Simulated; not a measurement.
**What 2 layers does to MoS2**

The reference is MoS₂ in the 2H-MoS2 type structure (space group P6_3/mmc, No. 194; a = 3.109 Å, c = 11.709 Å; layered, stacked along the Cartesian z axis).

It is then changed as follows: a free-standing slab of 2 layers (6 atoms, 3 a layer) is cut normal to the stacking axis, with 15 Å of vacuum and the in-plane cell relaxed.

Calculations: DFT with PBEsol-D3(BJ), PAW potentials and a 420 eV plane-wave cutoff, no spin-orbit coupling. k-mesh 12×12×1 (Γ-centred); smearing 0.05 eV (Fermi–Dirac), for the changed cell.

```csv
quantity,base,changed,shift
shortest interatomic distance,2.380 Å,2.382 Å,+0.002 Å
band gap,0.52 eV,1.02 eV,+0.493 eV
gap character,–,"indirect, Γ → K–Γ (44 % along)",–
smallest direct gap,1.79 eV,1.85 eV,+0.06 eV
"valence-band top at Γ (three highest levels, from the VBM)","0.00, -0.96, -1.60 eV","0.00, -1.01, -1.91 eV",–
excess energy per area of both faces (slab less bulk energy over the cell's area: twice a surface energy),–,0.87 J/m²,–
thickness between the outermost nuclei,–,8.99 Å,–
in-plane lattice parameter a,3.109 Å,3.113 Å,+0.004 Å
```

Slab and bulk use different k-meshes, which limits the precision of the excess energy. Whether these cells are dynamically stable was not tested. Labels are those of the standard path for the cell's own space group.
